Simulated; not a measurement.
Start of a relaxation of (PbTiO3)4/(KTaO3)4 cubic perovskite (001) superlattice on KTaO3 (PbTiO3 held in this type, which need not be the stable form; untilted, as the cell's symmetry holds it, where a distortion can lie lower):

```
CELL_PARAMETERS angstrom
      4.02460     0.00000     0.00000
      0.00000     4.02460     0.00000
      0.00000     0.00000    31.78932
ATOMIC_POSITIONS crystal
  Pb 0.00000 0.00000 0.00000
  O  0.50000 0.50000 0.00000
  Ti 0.50000 0.50000 0.06170
  O  0.50000 0.00000 0.06170
  O  0.00000 0.50000 0.06170
  Pb 0.00000 0.00000 0.12340
  O  0.50000 0.50000 0.12340
  Ti 0.50000 0.50000 0.18510
  O  0.50000 0.00000 0.18510
  O  0.00000 0.50000 0.18510
  Pb 0.00000 0.00000 0.24680
  O  0.50000 0.50000 0.24680
  Ti 0.50000 0.50000 0.30849
  O  0.50000 0.00000 0.30849
  O  0.00000 0.50000 0.30849
  Pb 0.00000 0.00000 0.37019
  O  0.50000 0.50000 0.37019
  Ti 0.50000 0.50000 0.43189
  O  0.50000 0.00000 0.43189
  O  0.00000 0.50000 0.43189
  K  0.00000 0.00000 0.49439
  O  0.50000 0.50000 0.49439
  Ta 0.50000 0.50000 0.55769
  O  0.50000 0.00000 0.55769
  O  0.00000 0.50000 0.55769
  K  0.00000 0.00000 0.62099
  O  0.50000 0.50000 0.62099
  Ta 0.50000 0.50000 0.68430
  O  0.50000 0.00000 0.68430
  O  0.00000 0.50000 0.68430
  K  0.00000 0.00000 0.74760
  O  0.50000 0.50000 0.74760
  Ta 0.50000 0.50000 0.81090
  O  0.50000 0.00000 0.81090
  O  0.00000 0.50000 0.81090
  K  0.00000 0.00000 0.87420
  O  0.50000 0.50000 0.87420
  Ta 0.50000 0.50000 0.93750
  O  0.50000 0.00000 0.93750
  O  0.00000 0.50000 0.93750
```

All values below come from PBE (plane waves to 420 eV, PAW). No spin–orbit coupling; the runs are not spin-polarised. Its k-point mesh 9×9×1, Fermi–Dirac width 0.05 eV.

Held fixed: cell quantities a, b, angles; free forces relaxed under 0.02 eV/Å.

Q: What does it relax into, and how much energy is released?

A: The energy falls by 1.558 eV, and the end has space group P4mm, which the start had and the run cannot lower.

```
CELL_PARAMETERS angstrom
      4.02460     0.00000     0.00000
      0.00000     4.02460     0.00000
      0.00000     0.00000    32.73842
ATOMIC_POSITIONS crystal
  Pb 0.00000 0.00000 0.00824
  O  0.50000 0.50000 0.99368
  Ti 0.50000 0.50000 0.06468
  O  0.50000 0.00000 0.05623
  O  0.00000 0.50000 0.05623
  Pb 0.00000 0.00000 0.13304
  O  0.50000 0.50000 0.11900
  Ti 0.50000 0.50000 0.18976
  O  0.50000 0.00000 0.18121
  O  0.00000 0.50000 0.18121
  Pb 0.00000 0.00000 0.25809
  O  0.50000 0.50000 0.24409
  Ti 0.50000 0.50000 0.31489
  O  0.50000 0.00000 0.30631
  O  0.00000 0.50000 0.30631
  Pb 0.00000 0.00000 0.38287
  O  0.50000 0.50000 0.36919
  Ti 0.50000 0.50000 0.44021
  O  0.50000 0.00000 0.43142
  O  0.00000 0.50000 0.43142
  K  0.00000 0.00000 0.49749
  O  0.50000 0.50000 0.49467
  Ta 0.50000 0.50000 0.56164
  O  0.50000 0.00000 0.55753
  O  0.00000 0.50000 0.55753
  K  0.00000 0.00000 0.62265
  O  0.50000 0.50000 0.61940
  Ta 0.50000 0.50000 0.68640
  O  0.50000 0.00000 0.68231
  O  0.00000 0.50000 0.68231
  K  0.00000 0.00000 0.74742
  O  0.50000 0.50000 0.74416
  Ta 0.50000 0.50000 0.81115
  O  0.50000 0.00000 0.80707
  O  0.00000 0.50000 0.80707
  K  0.00000 0.00000 0.87233
  O  0.50000 0.50000 0.86890
  Ta 0.50000 0.50000 0.93596
  O  0.50000 0.00000 0.93189
  O  0.00000 0.50000 0.93189
```
